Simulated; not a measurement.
Start of a relaxation of (MgS)4/(ZnSe)12 zinc blende (110) superlattice on Ge (MgS held in this type, which need not be the stable form) (the substrate's cell is 0.3 % off cubic on its mesh, so the two in-plane strains differ):

```xyz
32
Lattice="4.0776 0.0000 0.0000 0.0000 5.7506 0.0000 0.0000 0.0000 32.3323" Properties=species:S:1:pos:R:3 pbc="T T T"
Mg     0.0000     0.0000     0.0000
S      2.0388     1.4377     0.0000
Mg     2.0388     2.8753     2.0027
S      0.0000     4.3130     2.0027
Mg     0.0000     0.0000     4.0054
S      2.0388     1.4377     4.0054
Mg     2.0388     2.8753     6.0082
S      0.0000     4.3130     6.0082
Zn     0.0000     0.0000     8.0229
Se     2.0388     1.4377     8.0229
Zn     2.0388     2.8753    10.0497
Se     0.0000     4.3130    10.0497
Zn     0.0000     0.0000    12.0765
Se     2.0388     1.4377    12.0765
Zn     2.0388     2.8753    14.1033
Se     0.0000     4.3130    14.1033
Zn     0.0000     0.0000    16.1301
Se     2.0388     1.4377    16.1301
Zn     2.0388     2.8753    18.1568
Se     0.0000     4.3130    18.1568
Zn     0.0000     0.0000    20.1836
Se     2.0388     1.4377    20.1836
Zn     2.0388     2.8753    22.2104
Se     0.0000     4.3130    22.2104
Zn     0.0000     0.0000    24.2372
Se     2.0388     1.4377    24.2372
Zn     2.0388     2.8753    26.2640
Se     0.0000     4.3130    26.2640
Zn     0.0000     0.0000    28.2908
Se     2.0388     1.4377    28.2908
Zn     2.0388     2.8753    30.3176
Se     0.0000     4.3130    30.3176
```

All values below come from PBE (plane waves to 420 eV, PAW). Spin–orbit coupling is left out. Its k-point mesh 6×4×1, Fermi–Dirac width 0.01 eV.

Held fixed: cell quantities a, b, angles; free forces relaxed under 0.02 eV/Å.

Q: What does it relax into, and how much energy is released?

A: The energy falls by 0.151 eV, and the end has space group Pmn2_1, which the start had and the run cannot lower.

```xyz
32
Lattice="4.0776 0.0000 0.0000 0.0000 5.7506 0.0000 0.0000 0.0000 32.2272" Properties=species:S:1:pos:R:3 pbc="T T T"
Mg     0.0000     0.1303     0.0230
S      2.0388     1.5342    -0.0082
Mg     2.0388     3.0194     1.9753
S      0.0000     4.4293     2.0197
Mg     0.0000     0.1440     4.0133
S      2.0388     1.5539     3.9689
Mg     2.0388     3.0056     5.9656
S      0.0000     4.4095     5.9968
Zn     0.0000    -0.0353     7.9757
Se     2.0388     1.3969     8.0067
Zn     2.0388     2.8344    10.0252
Se     0.0000     4.2693    10.0015
Zn     0.0000    -0.0378    12.0273
Se     2.0388     1.3919    12.0418
Zn     2.0388     2.8391    14.0595
Se     0.0000     4.2691    14.0515
Zn     0.0000    -0.0370    16.0742
Se     2.0388     1.3929    16.0786
Zn     2.0388     2.8386    18.0990
Se     0.0000     4.2686    18.0957
Zn     0.0000    -0.0367    20.1168
Se     2.0388     1.3932    20.1200
Zn     2.0388     2.8384    22.1416
Se     0.0000     4.2683    22.1372
Zn     0.0000    -0.0362    24.1563
Se     2.0388     1.3937    24.1643
Zn     2.0388     2.8375    26.1885
Se     0.0000     4.2672    26.1740
Zn     0.0000    -0.0409    28.1906
Se     2.0388     1.3940    28.2142
Zn     2.0388     2.8401    30.2401
Se     0.0000     4.2722    30.2091
```
